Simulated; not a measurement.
System: CsCl-type AuZn (cubic form, which distorts at low temperature). Method: PBEsol (PAW).

Run with plane-wave cutoff 520 eV, 20×20×20 k mesh, Fermi–Dirac smearing of the program's default width, scalar-relativistic PAW data made under PBE.

Computed at the level's own relaxed cell.

Hill averages of the elastic tensor: K = 142.3 GPa, G = 20.9 GPa. Volume 15.311 Å³/atom, mean atomic mass 131.188 u.

Question: Work out the density, the sound velocities of a polycrystal and the elastic Debye temperature at this level.

Answer: ρ = 1.66054 × 131.188/15.311 = 14.228 g/cm³. v_l = √[(K + 4G/3)/ρ] = 3.458 km/s and v_t = √(G/ρ) = 1.212 km/s. The mean follows from 3/v_m³ = 1/v_l³ + 2/v_t³: v_m = 1.378 km/s. Θ_D = (ħ/k_B) v_m (6π²/V)^(1/3) = 76.38 K Å s/km × 1.378 × 1.5697 Å⁻¹ = 165 K, counting all atoms of the cell. This is only a rough estimate: the crystal is so anisotropic that the Reuss and Voigt bounds on G are 7.0 and 34.9 GPa, and the Hill value is merely their mean.

Note: symmetry holds this phase in the static calculation, where it need not be a minimum.
